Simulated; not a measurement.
Base system: Pd in the fcc (Cu type) structure (space group Fm-3m, No. 225; a = 3.8777 Å; relaxed with 0.1 eV smearing). Axes: x, y, z lie along the cube axes.

Computed with PBEsol/PAW, spin-orbit coupling left out.

Strains are applied to the cell and any free atomic positions relax.

One change was made to it. Results:

The shortest interatomic distance decreases by 0.031 Å, from 2.742 Å to 2.711 Å; the energy rises by 2.1 meV/atom.

Task: Which of these changes matches the shifts?
A) tensor shear ε_xy = +2.00 %
B) tensor shear ε_xy = +0.29 %
C) tensor shear ε_xy = +0.57 %
D) tensor shear ε_xy = +1.71 %
E) tensor shear ε_xy = +1.14 %

Result: E, tensor shear ε_xy = +1.14 %. For comparison, the energy relative to the base in the other runs: tensor shear ε_xy = +1.71 % gives +4.7 meV/atom; tensor shear ε_xy = +2.00 % gives +6.4 meV/atom; tensor shear ε_xy = +0.57 % gives +0.5 meV/atom; tensor shear ε_xy = +0.29 % gives +0.1 meV/atom.

Whether these cells are dynamically stable was not tested. All final runs are without spin polarisation.
